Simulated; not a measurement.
The reference is a 24-atom supercell of AlN in the wurtzite structure (space group P6_3mc, No. 186; a = 3.1138 Å, c = 4.9836 Å) at its relaxed geometry.

Computed with PBEsol (PAW; 420 eV plane waves; no SOC).

For the base:

```
Property               Result
--------------------  -------
Gap of the supercell  4.09 eV
```

One thing is altered: a neutral N interstitial (started 1.83 Å from the nearest host atom), atoms relaxed at fixed cell, starting from a slightly rattled geometry.

**Question.** What does the calculation give for the final site of the added atom, largest displacement of a host atom from its site in the perfect cell, gap of the supercell and total moment of the cell after the change?

**Answer.** The final site of the added atom amounts to 5 Al at 1.98–2.46 Å; the largest displacement of a host atom from its site in the perfect cell amounts to 0.11 Å; the gap of the supercell falls by 3.886 eV, from 4.09 eV to 0.21 eV; the total moment of the cell amounts to 3.0 μB.

The relaxation ends in the local minimum near the starting site, where the added N bonds to no host N. The split interstitial, in which two N atoms share one N site, is known to be the favoured form in AlN and was not tried here, so the site, moment and gap are those of a metastable state. Other magnetic states were not ruled out. The cell is small, so the values are those of an ordered compound at a high defect concentration; dilute-limit values will differ. A gap here joins edges of opposite spin (a spin-flip gap). The defect cell is spin-polarised and ends with 3.0 μB.
